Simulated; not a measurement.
For HgSe (model structure, started from the cinnabar type, P3₂21, No. 154, 6 atoms in the cell), PBE (plane waves, PAW) gives:

```
Item                              Value
------------------------------  -------
equilibrium lattice constant a  4.561 Å
lattice parameter c             9.971 Å
```

Problem. What does PBE-D3(BJ) (PAW) give for the same quantities?

Solution. 
- lattice constant a: 4.281 Å (shrinks by 6.1 %)
- lattice parameter c: 9.776 Å (drops by 2.0 %)

Changes are worked out from the printed values.

Unless a cell is named, each level is at its own relaxed cell (PBE 29.94, PBE-D3(BJ) 25.86 Å³/atom).

Levels without +SOC leave out spin–orbit coupling, which shifts energies and cells of such heavy elements.

The program's density-functional and Hartree–Fock values are scalar-relativistic unless marked +SOC, with PAW data made under PBE.

A model structure was made by putting elements into a prototype or built by hand; it is no filed structure, need not be a known phase, and can be a saddle point held by its symmetry.
